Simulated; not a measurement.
**(CdS)1/(HgS)8 zinc blende (111) superlattice on Ge (CdS and HgS held in this type, which need not be the stable form)**

A (111) superlattice of 1 double layers of CdS and 8 of HgS (both in the zinc blende type), in-plane lattice that of Ge; the cell holds Cd1S9Hg8 (CdS and HgS held in this type, which need not be the stable form).

These are PBE (plane waves to 420 eV, PAW) values and carry that method's errors. Scalar-relativistic, without spin–orbit coupling; with elements this heavy it can move edges by tenths of an eV. Its k-point mesh 9×9×1, Fermi–Dirac width 0.01 eV.

| Quantity | Result |
|---|---|
| period | 32.11 Å |
| in-plane lattice vector | 4.075 Å |
| strain of bulk CdS held on this lattice, in plane and along the normal | -2.76 %, then +2.34 % |
| strain of bulk HgS held on this lattice, in plane and along the normal | -3.82 %, then +3.37 % |
| PBE gap of the superlattice over the mesh and listed points off it | under 0.05 eV, a closing that PBE's small gaps can cause |

```xyz
18
Lattice="4.0750 0.0000 0.0000 -2.0375 3.5290 0.0000 0.0000 0.0000 32.1054" Properties=species:S:1:pos:R:3 pbc="T T T"
Cd     0.0000     0.0000     0.0232
S      0.0000     0.0000     2.5638
Hg     0.0000     2.3527     3.5936
S      0.0000     2.3527     6.1365
Hg     2.0375     1.1763     7.1661
S      2.0375     1.1763     9.7108
Hg     0.0000     0.0000    10.7424
S      0.0000     0.0000    13.2864
Hg     0.0000     2.3527    14.3187
S      0.0000     2.3527    16.8623
Hg     2.0375     1.1763    17.8948
S      2.0375     1.1763    20.4383
Hg     0.0000     0.0000    21.4705
S      0.0000     0.0000    24.0143
Hg     0.0000     2.3527    25.0457
S      0.0000     2.3527    27.5900
Hg     2.0375     1.1763    28.6204
S      2.0375     1.1763    31.1690
```
